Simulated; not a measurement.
A thermal frame of CoSi2 (fluorite type), cell Co32Si64, with the crystal as the starting point [in the run: it stayed crystalline]. These are PBE (plane waves, PAW) values and carry that method's errors.

| Item | Result |
|---|---|
| plane-wave cutoff | 420 eV |
| k-points | one point, (1/4, 1/4, 1/4) |
| spin | not polarised; no spin-orbit coupling |

A check of the k-sampling: on the last frame of the same run a denser mesh moved the PBE forces by 0.033 eV/Å rms, the static pressure by 0.01 GPa and the free energy by 3 meV/atom.

```xyz
96
Lattice="10.8837 0.0000 0.0000 0.0000 10.8837 0.0000 0.0000 0.0000 10.8837" Properties=species:S:1:pos:R:3:forces:R:3 pbc="T T T"
Si    1.2932    3.7856    4.0773  -0.598   0.430   0.640
Si    1.1794    0.9557    4.1784   0.393   1.191  -0.254
Si    1.1615    1.3623    1.0594   0.334  -0.933   3.013
Si    1.3912    3.8723    1.4176  -1.462   0.953   1.147
Si    4.1166    4.0609    1.4242  -0.896  -1.267   0.396
Si    3.8410    1.2948    1.5343   1.207   0.128  -0.532
Si    3.8650    1.4134    4.2390   1.420  -1.601  -1.402
Si    3.8245    3.9503    4.1002   0.976   0.270   0.347
Co   -0.0993   -0.0390   -0.1063  -0.361  -0.881   0.777
Co   -0.0860    2.4580    2.8699  -0.160  -0.319  -0.209
Co    2.7643   -0.1315    2.7588  -0.785  -0.569   0.984
Co    2.6907    2.6674    0.2066   0.488   0.347  -2.072
Si    1.4609    4.1310    9.6242  -1.509  -1.011   0.390
Si    1.1709    1.4114    9.5832   2.057  -1.297  -0.239
Si    1.1589    1.2395    6.8267   0.981  -0.372   0.717
Si    1.3589    3.9240    6.9764  -0.981   0.143  -0.703
Si    3.8187    4.0547    6.8204   1.642  -0.178   0.193
Si    3.9088    1.1063    6.7699   0.776   0.479   1.204
Si    4.0647    1.1833    9.5920  -1.359  -0.212   0.312
Si    3.9209    4.0276    9.5203   0.393   0.164   0.751
Co   -0.3067   -0.1696    5.5696   2.740  -1.070   1.558
Co    0.0021    2.6665    8.3649  -0.385   0.983  -0.920
Co    2.5545   -0.2095    8.2240  -0.510   0.698   0.257
Co    2.6317    2.5314    5.6078  -1.144   0.688  -0.303
Si    1.4252    9.3503    4.0772  -0.514   0.152   0.360
Si    1.1274    6.6971    4.2723   0.014  -0.899  -0.705
Si    0.9152    6.4820    1.5367   1.489   1.304   0.688
Si    1.0630    9.4876    1.4954  -0.147   0.591   0.394
Si    3.8471    9.0165    1.5967   0.298   2.040   0.216
Si    3.9532    6.4802    1.5913   0.004   1.536  -0.752
Si    4.0288    6.6283    4.1259  -0.822  -0.475   1.264
Si    4.2118    9.2194    4.4696  -1.026   0.245  -1.319
Co   -0.2740    5.2093    0.2458   0.674  -0.012  -0.043
Co   -0.2018    8.1334    2.9961   0.530  -0.347  -1.865
Co    2.4907    5.4102    2.8098  -0.146  -1.211   0.742
Co    2.2714    8.0567    0.3578   0.895  -1.675  -0.634
Si    1.4254    9.3413    9.6106  -2.503   0.218  -0.154
Si    1.1789    6.5967    9.7534  -0.288   0.090   0.180
Si    1.2915    6.5857    6.8586  -0.928   0.129  -0.315
Si    1.2066    9.1874    6.7562  -0.226   1.185   1.192
Si    3.9258    9.5084    7.0133   0.265  -0.522  -1.453
Si    3.9666    6.8431    6.9466   0.793  -0.615  -0.200
Si    3.6904    6.9304    9.8120   1.334  -1.962  -0.931
Si    3.8085    9.2641    9.9134   0.992   2.084  -0.311
Co   -0.2946    4.9311    5.4552   1.566   2.198   0.856
Co   -0.1984    7.6683    8.3670   1.014   2.641  -0.938
Co    2.6160    5.4536    8.1542   0.539  -0.183   1.479
Co    2.5563    7.9365    5.5131   0.723   0.472  -0.247
Si    6.5536    4.1570    3.9371   1.100  -0.813   1.246
Si    6.7540    1.2073    4.2514  -0.043   0.562  -0.775
Si    6.8815    1.0724    1.4924  -1.751   1.115  -0.509
Si    6.7320    4.0143    1.4881   0.232  -0.250  -0.833
Si    9.3657    3.7789    1.5925   0.080   0.492  -0.385
Si    9.4930    1.2555    1.4583  -0.589  -0.309  -0.414
Si    9.2756    1.0155    4.4524  -0.863   1.988  -2.151
Si    9.2248    3.8380    4.2420  -0.136  -0.526  -1.396
Co    5.3426   -0.0390    0.1240  -0.311  -1.050   0.675
Co    5.4555    2.5921    2.7591  -0.697   0.020   0.305
Co    8.0968   -0.1499    2.7403   0.196  -0.199   1.639
Co    7.9240    2.4669    0.0227   2.203   2.042   2.116
Si    6.5438    3.8352    9.8397   0.235   1.088  -1.288
Si    6.7744    1.2940    9.6381  -1.752  -0.921  -0.937
Si    6.6590    1.2184    6.9721  -0.603   0.510  -0.346
Si    6.6228    4.0268    7.1624  -0.105  -0.501  -0.776
Si    9.4664    3.9457    7.2161  -1.065   0.453  -1.407
Si    9.5900    1.2905    6.9284  -1.615   0.767   0.576
Si    9.4130    1.3336    9.5653   0.022   0.205   0.288
Si    9.4937    4.0352    9.6995  -1.336  -0.760  -0.415
Co    5.4722   -0.1260    5.4451  -0.673  -0.468   0.810
Co    5.2186    2.6206    8.4055   0.575  -0.051  -1.719
Co    8.1127    0.0840    8.2247   0.016  -1.221  -0.358
Co    7.9193    2.6595    5.6812   0.486   0.170   0.035
Si    6.7472    9.3012    3.7908   0.224   0.598   2.735
Si    6.9259    6.7057    4.2781  -2.079  -0.627  -0.906
Si    6.7935    6.6319    1.5380  -1.329   1.005  -1.628
Si    6.6606    9.2320    1.3272  -0.960   0.835  -0.107
Si    9.1263    9.5960    1.3012   2.465  -1.555  -1.133
Si    9.3840    6.9337    1.3673  -0.314  -0.395   0.431
Si    9.3717    6.6389    4.1323   1.117  -0.013   0.849
Si    9.4978    9.2613    4.3670  -1.414   0.543  -0.369
Co    5.2453    5.4353    0.0337  -0.234  -0.552   0.816
Co    5.2961    7.9095    2.9036   1.185  -0.318  -1.271
Co    8.1367    5.5145    2.7337  -0.007  -2.297   0.120
Co    7.9552    8.0502   -0.1320  -0.306   1.149   0.901
Si    6.5922    9.7018    9.4515   0.638  -0.959   0.906
Si    6.4584    6.6521    9.6363   1.076   0.833  -0.983
Si    6.7041    6.6866    6.8394  -1.195  -0.126   0.670
Si    6.9085    9.2870    6.9746  -1.642   1.379  -0.217
Si    9.4295    9.3180    7.0815   0.200   0.214  -1.160
Si    9.5976    6.7757    6.7327  -1.254  -2.007  -0.030
Si    9.3294    6.6891    9.7552   0.174  -1.217  -0.307
Si    9.4349    9.5578    9.4472   0.005  -1.093   1.376
Co    5.4073    5.2857    5.4517  -0.814   0.035   0.497
Co    5.2124    8.3492    8.3267   0.514  -1.781   0.345
Co    7.9582    5.4871    8.2284   0.918  -0.541   0.869
Co    8.0215    7.9918    5.5970   1.639   0.801   0.062
```

Question: At which temperature was this frame sampled?
A) 440 K
B) 740 K
C) 260 K
D) 1260 K

Answer: D, 1260 K. The rms force component is 1.01 eV/Å.
